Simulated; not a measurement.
Start from KTaO₃ in the cubic perovskite structure (space group Pm-3m, No. 221; a = 3.9853 Å). Axes: x, y, z lie along the cube axes.

Modification: compressive biaxial strain of 3.00 % in the plane normal to [001], as in epitaxy on a mismatched substrate; the out-of-plane cell vector relaxes. Symmetry (P4/mmm) holds the atoms at their centrosymmetric sites, so polar displacements and octahedral tilts are excluded.

Method: PBEsol, PAW, 420 eV (spin-orbit coupling left out).

### Question
Give the band edges at the high-symmetry points of the new zone, measured from its valence-band maximum.

### Answer
```json
[
 {"point": "Γ", "valence edge (eV)": "-0.55", "conduction edge (eV)": "2.19"},
 {"point": "X", "valence edge (eV)": "-0.77", "conduction edge (eV)": "2.40"},
 {"point": "M", "valence edge (eV)": "-0.09", "conduction edge (eV)": "5.59"},
 {"point": "Z", "valence edge (eV)": "-0.87", "conduction edge (eV)": "2.40"},
 {"point": "R", "valence edge (eV)": "-0.07", "conduction edge (eV)": "5.03"},
 {"point": "A", "valence edge (eV)": "0.00", "conduction edge (eV)": "6.85"}
]
```

The gap is 2.19 eV, indirect, A → Γ.

With Ta present, leaving out spin-orbit coupling can change the band edges. Whether these cells are dynamically stable was not tested. k-point labels follow each cell's own Brillouin zone.
